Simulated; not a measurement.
# HgS: energy against volume

HgS (zinc blende, F-43m, 26.886 Å³/atom at rest, cube axes along x, y and z) under an equal strain ε along all three axes. PBE in a plane-wave DFT program (PAW, default set), 420 eV, 10×10×10 Γ-centred mesh, Fermi-Dirac smearing 0.05 eV; ions are relaxed within the symmetry of each cell.

Here V stands for volume and E for E less E0.

```
volume (Å³/atom)  E less E0 (meV/atom)  pressure (GPa)
----------------  --------------------  --------------
24.539                               ?               ?
25.305                           16.47            3.54
25.695                            9.08            2.55
26.088                            3.96            1.64
26.485                            0.97            0.79
26.886                            0.00            0.00
27.292                            0.93           -0.72
27.701                            3.65           -1.39
28.115                            8.06           -2.01
28.532                           14.05           -2.58
```

Fit E of the 9 rows that show it with the third-order Birch-Murnaghan form, a cubic in V^(-2/3). With u = V^(-2/3) - 0.1115, the rows have u = 0.0045190, 0.0033420, 0.0021858, 0.0010469, -0.0000750, -0.0011828, -0.0022714, -0.0033463, -0.0044027. Least squares gives E = 0.006 + 120.0·u + 765624·u² + 3134440·u³. Residuals (row less fit): -0.003, 0.005, 0.001, -0.004, -0.001, 0.000, 0.003, 0.000, -0.001; standard error 0.004 (degrees of freedom: 5). Its minimum lies at u = -0.0000784, so V0 = (0.1114216)^(-3/2) = 26.89. There d²E/du² = 1530000 and d³E/du³ = 1.881e7, so B0 = (4/9) × 26.89^(-7/3) × 1530000 × 0.160218 = 50.3 GPa (the last factor turns the table's units into GPa).

Problem. Predict the withheld E at V = 24.539 from the fit, and compare with the calculation.

Solution. u = 0.0069210, so E = 0.006 + 120.0 × 0.0069210 + 765624 × 0.0069210² + 3134440 × 0.0069210³ = 38.549 meV/atom. The calculation gives 38.58 meV/atom, 0.031 meV/atom above the prediction (0.1 % of the range of E in the table). The row lies outside the fitted rows, so this is an extrapolation. The fitted rows scatter only by rounding.

This level leaves no gap over 0.05 eV (scalar-relativistic, no spin-orbit coupling) at strains ε of -3.00, -2.00, -1.50, -1.00, -0.50, 0.00, 0.50, 1.00, 1.50 and 2.00 %, where the mesh may be coarse. Other structures, which can take over under pressure, weren't tried. HgS is here metacinnabar; cinnabar is the stable form. Rows are the converged runs of the series near zero and its far end; series whose fitted rows scatter by over a few per cent of the range, as at a crossing or softening among them, aren't shown in this form.
